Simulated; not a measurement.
Consider K₂S in the anti-fluorite structure (space group Fm-3m, No. 225; a = 7.336 Å). Axes: x, y, z lie along the cube axes.

The values are results of plane-wave PAW DFT at the PBEsol level (unnamed code 420 eV), without spin-orbit coupling, not measurements.

The change: tensor shear ε_xy = +1.71 % (engineering shear γ = 0.0342), atoms relaxed at fixed cell.

Predict the stress tensor and what it implies for the stiffness.

Stress of the strained cell less that of the base (GPa, compression positive):
```
   0.01   -0.31    0.00
  -0.31    0.01    0.00
   0.00    0.00    0.01
```

Then −Δσ/γ with γ = 2ε = 0.0342 gives secant stiffness values (nonlinear terms included at this strain): C66 ≈ 9.0 GPa.

No phonon test of stability was made.
